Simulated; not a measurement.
Start of a relaxation of (MgO)6/(TiN)6 rock salt (001) superlattice on MgO +2.0%:

```xyz
24
Lattice="3.0679 0.0000 0.0000 0.0000 3.0679 0.0000 0.0000 0.0000 25.1643" Properties=species:S:1:pos:R:3 pbc="T T T"
Mg     0.0000     0.0000     0.0000
O      1.5340     1.5340     0.0000
Mg     1.5340     1.5340     2.0970
O      0.0000     0.0000     2.0970
Mg     0.0000     0.0000     4.1941
O      1.5340     1.5340     4.1941
Mg     1.5340     1.5340     6.2911
O      0.0000     0.0000     6.2911
Mg     0.0000     0.0000     8.3881
O      1.5340     1.5340     8.3881
Mg     1.5340     1.5340    10.4852
O      0.0000     0.0000    10.4852
Ti     0.0000     0.0000    12.5822
N      1.5340     1.5340    12.5822
Ti     1.5340     1.5340    14.6792
N      0.0000     0.0000    14.6792
Ti     0.0000     0.0000    16.7762
N      1.5340     1.5340    16.7762
Ti     1.5340     1.5340    18.8733
N      0.0000     0.0000    18.8733
Ti     0.0000     0.0000    20.9703
N      1.5340     1.5340    20.9703
Ti     1.5340     1.5340    23.0673
N      0.0000     0.0000    23.0673
```

These are PBE (plane waves to 420 eV, PAW) values and carry that method's errors. Spin–orbit coupling is left out; the runs are not spin-polarised. Its k-point mesh 12×12×2, Fermi–Dirac width 0.05 eV.

Held fixed: cell quantities a, b, angles; free forces relaxed under 0.02 eV/Å.

Q: What does it relax into, and how much energy is released?

A: The energy falls by 0.250 eV, and the end has space group P4/nmm, which the start had and the run cannot lower.

```xyz
24
Lattice="3.0679 0.0000 0.0000 0.0000 3.0679 0.0000 0.0000 0.0000 25.3605" Properties=species:S:1:pos:R:3 pbc="T T T"
Mg     0.0000     0.0000     0.0296
O      1.5340     1.5340     0.0333
Mg     1.5340     1.5340     2.1336
O      0.0000     0.0000     2.1333
Mg     0.0000     0.0000     4.2335
O      1.5340     1.5340     4.2335
Mg     1.5340     1.5340     6.3334
O      0.0000     0.0000     6.3334
Mg     0.0000     0.0000     8.4332
O      1.5340     1.5340     8.4336
Mg     1.5340     1.5340    10.5372
O      0.0000     0.0000    10.5336
Ti     0.0000     0.0000    12.7855
N      1.5340     1.5340    12.6797
Ti     1.5340     1.5340    14.8157
N      0.0000     0.0000    14.8051
Ti     0.0000     0.0000    16.8873
N      1.5340     1.5340    16.9290
Ti     1.5340     1.5340    19.0400
N      0.0000     0.0000    18.9983
Ti     0.0000     0.0000    21.1116
N      1.5340     1.5340    21.1222
Ti     1.5340     1.5340    23.1419
N      0.0000     0.0000    23.2476
```
